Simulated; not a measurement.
Worked example: zone-centre phonon calculation of RuAl (P1, 2 atoms in the cell).

Method: PBE (plane waves, PAW).

```xyz
2
Lattice="2.9900 0.0000 0.0000 0.0000 2.9900 0.0000 0.0000 0.0000 2.9900" Properties=species:S:1:pos:R:3 pbc="T T T"
Al     1.4876     1.4713     1.4788
Ru     0.0074     0.0237     0.0162
```

Reference input (self-consistent single point, DFT, PBE, plane waves, default PAW files): kpoints.mp_grid.grid = 7 7 7; hamiltonian.xc = pbe; hamiltonian.pseudopotentials = {kind: paw} (the program's default PAW files); scf.occupations.method = gaussian; scf.occupations.width = 0.05 eV. This run's input differs from it in these lines:

```diff
@@ -19,6 +19,4 @@
     width: 0.05
-output:
-  forces: true
-  eigenvalues: true
-  stress: true
+phonons:
+  method: dfpt
```

Log, with long lists cut:

```
SCF iter   1: F=—  HF=-6417.459148 eV  |F-HF|=—  |Δ(HF+E_count)|=         —  Δρ=2.59e-3  dr2=1.12e-3  ethr=1.77e-3  ⟨swp⟩=5.2  Hψ=13122  notcnv=0
all-band conjugate gradients solve this SCF's bands
preconditioner: auto → none
SCF iter   2: F=—  HF=-6417.458846 eV  |F-HF|=—  |Δ(HF+E_count)|=   3.01e-4  Δρ=1.21e-3  dr2=1.73e-4  ethr=5.88e-6  ⟨swp⟩=2.0  Hψ=4503  notcnv=0
   [... lines left out ...]
SCF iter   5: F=—  HF=-6417.458808 eV  |F-HF|=—  |Δ(HF+E_count)|=   1.14e-6  Δρ=1.46e-5  dr2=1.13e-8  ethr=5.51e-10  ⟨swp⟩=2.2  Hψ=3785  notcnv=0
SCF iter   6: F=—  HF=-6417.458808 eV  |F-HF|=—  |Δ(HF+E_count)|=   7.14e-9  Δρ=3.13e-6  dr2=1.69e-9  ethr=5.93e-11  ⟨swp⟩=2.4  Hψ=4063  notcnv=0
SCF iter   7: F=—  HF=-6417.458808 eV  |F-HF|=—  |Δ(HF+E_count)|=  1.64e-10  Δρ=1.05e-6  dr2=1.04e-10  ethr=8.91e-12  ⟨swp⟩=2.3  Hψ=3446  notcnv=0
SCF iter   8: F=-6417.458808 eV  HF=-6417.458808 eV  |F-HF|=9.09e-13  |Δ(HF+E_count)|=  2.46e-11  Δρ=4.29e-7  dr2=6.48e-12  ethr=1.00e-12  ⟨swp⟩=5.6  Hψ=9520  notcnv=0
SCF 1 converged in 8 iterations: F = -6417.458808 eV  dr2 = 6.48e-12
DFPT response loops at Γ: preconditioner auto → Kerker (q_TF=auto, 2.577 Å⁻¹) (partly filled bands, converged f_vac=0.000) …
Free energy (F): -6417.458808 eV
Internal energy: -6417.454777 eV  (E = F + TS)
E sigma→0 (E₀):  -6417.456793 eV
Entropy (-TS):   -0.004031 eV (-2.015 meV/atom)
Fermi energy:    16.200224 eV
--- Phonons (Γ-DFPT): 6 representative perturbations + reference, on 172 of 343 k-points (Σ response iterations 21) ---
  k mesh reduced under 1 symmetry operation, with k and −k counted as one. Each operation leaves every solved perturbation unchanged …
  ASR residual: 2.131e-4 → 0.000e0 eV/Å²; symmetrization residual: 5.522e-6 eV/Å²
  ASR residual per site (eV/Å²): 1.22e-4 2.13e-4
  Γ frequencies (cm⁻¹): 0.00 0.00 0.00 312.83 315.08 316.71
  non-analytic LO–TO correction: not included (Born effective charges unavailable; polar crystals: no LO–TO splitting at Γ)
```

The run converged in 8 iterations. 

Summary of the result:
- Free energy E − TS (on the zero of these files): -6417.4588 eV
- Fermi level (on the code's own zero): 16.20 eV
- Zone-centre frequencies (cm⁻¹; negative means imaginary): 0, 0, 0, 313, 315, 317

The starting cell has typed, rounded lattice constants, without a prior relaxation at this level. Its atoms were displaced at random from the sites of space group no. 221. Spin polarisation is off.

Keys are those of the program.
